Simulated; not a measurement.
# SbSI (within 0.1 Å of Pnma, No. 62, 12 atoms in the cell; start mp-973217)

Calculation: PBEsol (PAW).

Run with plane-wave cutoff 520 eV, 4×8×4 k mesh (along the axes of the cell as run), Fermi–Dirac smearing 0.01 eV, scalar-relativistic PAW data made under PBE.

Cell (relaxed at this level):

```
ISSb
1.0
    9.41786     0.00000     0.00675
    0.00000     4.04506     0.00000
   -0.02398     0.00000    10.15114
Sb S I
4 4 4
Direct
  0.08033   0.75000   0.86217
  0.91967   0.25000   0.13783
  0.41966   0.75000   0.36188
  0.58034   0.25000   0.63812
  0.84584   0.75000   0.97863
  0.15416   0.25000   0.02137
  0.65408   0.75000   0.47915
  0.34592   0.25000   0.52085
  0.05898   0.75000   0.33084
  0.94102   0.25000   0.66916
  0.44075   0.75000   0.83060
  0.55925   0.25000   0.16940
```

For SbSI (within 0.1 Å of Pnma, No. 62, 12 atoms in the cell; start mp-973217), the band gap is 1.33 eV (on the SCF k mesh). The direct gap at Γ comes out as 1.68 eV.

Spin–orbit coupling is not included.

The computed numbers hold no vibrational or temperature effects.

It cost roughly 29 core-minutes of CPU time.

The start is a Materials Project structure. It packs the Sb–S–I chains differently from the well-known Pnma phase of SbSI, so its cell and gap are not those of that phase.
